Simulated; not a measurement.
## A constructed model of the (111) surface of fcc Ag, a layer of Cr in place of the third plane (bottom of the slab: a bare face, its two planes held)

Method: PBE (plane waves to 420 eV, PAW).

Set-up: 6 atoms, 11.9 Å thick at the start with caps and adatoms (thin: gaps and levels are the slab's own); mesh 15x15x1; 0.1 eV smearing; dipole correction on; 2 atoms held, the rest relaxed; start symmetry kept, larger cells not searched; spin-polarised, ending with about 3.8 μB a cell; orders that need a larger cell were not tried, no spin-orbit, no U. In PBE it is, or lies within 0.01 eV a 1x1 cell of, the lowest of the 2 structures of its composition computed so far; subsurface sites and larger cells were not tried.

```yaml
work_function_of_the_top_face: 4.41 eV
energy_released_by_relaxation: 0.022 eV
magnetic_moment_of_the_cell: 3.82 μB
cost: very roughly 110 core-seconds
```
